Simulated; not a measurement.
Here is the system:

Host crystal: wurtzite ZnO, with a band gap (PBE, scalar-relativistic without spin-orbit coupling).

End structure of CH4 on the 1x1 (10-10) surface of wurtzite ZnO (cut with top plane O + Zn), one in a 2x1 cell, started at the site 'top Zn #2':

```xyz
37
Lattice="6.5590 0.0000 0.0000 0.0000 5.2938 0.0000 0.0000 0.0000 28.5000" Properties=species:S:1:pos:R:3 pbc="T T T"
O      1.6397     1.9980     9.5337
O      4.9192     1.9980     9.5337
Zn     1.6397     5.4592     9.8703
Zn     4.9192     5.4592     9.8703
O      0.0000     4.6170    10.4747
O      3.2795     4.6170    10.4747
Zn     0.0000     2.6193    10.3425
Zn     3.2795     2.6193    10.3425
O      0.0000     1.9680    12.3364
O      3.2795     1.9680    12.3364
Zn     0.0000     5.2726    12.4339
Zn     3.2795     5.2726    12.4339
O      1.6397     4.6064    13.3227
O      4.9192     4.6064    13.3227
Zn     1.6397     2.5965    13.2567
Zn     4.9192     2.5965    13.2567
O      1.6339     1.9563    15.1554
O      4.9249     1.9563    15.1554
Zn     1.6362     5.2493    15.2234
Zn     4.9228     5.2493    15.2234
O      0.0000     4.6137    16.1311
O      3.2795     4.6143    16.1170
Zn    -0.0001     2.6313    16.0311
Zn     3.2795     2.6327    16.0069
O      0.0000     1.9709    17.9779
O      3.2794     1.9701    17.9341
Zn     0.0000     5.2688    18.1067
Zn     3.2795     5.2725    18.0834
O      1.6446     4.6458    18.9076
O      4.9144     4.6455    18.9076
Zn     1.6485     2.8137    18.5566
Zn     4.9104     2.8131    18.5574
C      3.2975     7.0304    21.2643
H      4.1783     6.5048    20.8714
H      3.3050     8.0881    20.9673
H      2.4030     6.5219    20.8814
H      3.3027     6.9758    22.3591
```

Slab: 37 atoms, 9.4 Å thick at the start under the adsorbate (thin: gaps and levels are the slab's own); k 3x4x1, smearing 0.01 eV, dipole-corrected; 16 atoms held, the rest relaxed; no symmetry held; no spin, no spin-orbit, no U. At the end no host atom lies within bonding distance. In D3-corrected PBE it is, or lies within 0.03 eV of, the lowest of the starts that converged.

A negative adsorption energy means that the adsorbate is more stable on the surface than in its reference.

Question: Estimate the change of the step from the bottom to the top vacuum level, against the clean slab that PBE with D3(BJ) dispersion run with an electronic-structure code returns for this input.

Answer: -0.37 eV

Question: Estimate the adsorption energy against CH4(g) that PBE with D3(BJ) dispersion returns for this input.

Answer: -25 kJ/mol
